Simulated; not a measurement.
# AlRu, response to strain

Take AlRu in the CsCl type structure (space group Pm-3m, No. 221; relaxed with 0.1 eV smearing) as the base.

```
AlRu
1.0
    3.00482     0.00000     0.00000
    0.00000     3.00482     0.00000
    0.00000     0.00000     3.00482
Al Ru
1 1
Cartesian
  1.50241   1.50241   1.50241
  0.00000   0.00000   0.00000
```

Cartesian axes are those of the cell as printed.

Strains are applied to the cell and any free atomic positions relax; under biaxial strain the out-of-plane vector relaxes too.

The values are results of PBE (plane waves to 420 eV, PAW, without spin-orbit coupling), not measurements.

Candidates:
(a) biaxial strain −0.83 %, plane normal [111], relaxed out of plane
(b) biaxial strain −1.25 %, plane normal [111], relaxed out of plane
(c) biaxial strain +0.42 %, plane normal [111], relaxed out of plane
(d) biaxial strain +1.67 %, plane normal [111], relaxed out of plane

Notes on the quantities. energy relative to the base: free energy F.

Task: Order them by energy relative to the base, highest first.

Result: (d) biaxial strain +1.67 %, plane normal [111], relaxed out of plane (+9.4 meV/atom), (b) biaxial strain −1.25 %, plane normal [111], relaxed out of plane (+5.6 meV/atom), (a) biaxial strain −0.83 %, plane normal [111], relaxed out of plane (+2.4 meV/atom), (c) biaxial strain +0.42 %, plane normal [111], relaxed out of plane (+0.6 meV/atom)

Stability against distortions was not tested. The final runs are not spin-polarised.

The program is an electronic-structure code.
